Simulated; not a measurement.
**AlAs under a change: strain tensor (xx, yy, zz, yz, xz, xy) = (−0.54, −0.51, +1.19, +0.15, +0.10, −0.54) %**

The reference is AlAs in the zinc blende structure (space group F-43m, No. 216; a = 5.675 Å). Axes: x, y, z lie along the cube axes.

It is then changed as follows: strain tensor (xx, yy, zz, yz, xz, xy) = (−0.54, −0.51, +1.19, +0.15, +0.10, −0.54) %, atoms relaxed at fixed cell.

Calculations: plane-wave PAW DFT at the PBEsol level (unnamed code 420 eV), spin-orbit coupling left out. Γ-centred 10×10×10 mesh, Fermi–Dirac width 0.05 eV.

| quantity | base | changed | shift |
|---|---|---|---|
| volume per atom | 22.84 Å³ | 22.87 Å³ | +0.03 Å³ |
| space group | F-43m (No. 216) | P1 (No. 1) | – |
| shortest interatomic distance | 245.7 pm | 245.3 pm | -0.4 pm |
| energy relative to the base (free energy F) | 0 meV/atom | +1.3 meV/atom | +1.3 meV/atom |
| pressure (mean of the normal stresses, compression positive) | 0.00 GPa | -0.10 GPa | -0.10 GPa |
| band gap | 1.34 eV | 1.24 eV | -0.10 eV |
| gap character | – | indirect, Γ → V | – |
| valence-band top at Γ (three highest levels, from the VBM) | 0.00, 0.00, 0.00 eV | 0.00, -0.10, -0.14 eV | – |
| valley order (the lowest conduction-band minima on the path, energy above the VBM, named in the base's zone) | X along ⟨100⟩ 1.34 eV; Γ 1.91 eV; L along ⟨111⟩ 2.05 eV | X along [100] 1.24 eV; X along [010] 1.24 eV; X along [001] 1.32 eV; Γ 1.81 eV | – |
| stress (xx, yy, zz, yz, xz, xy; compression positive) | – | (0.23, 0.21, -0.74, -0.15, -0.10, 0.57) GPa | – |

Stability against distortions was not tested. k-point labels follow each cell's own Brillouin zone.
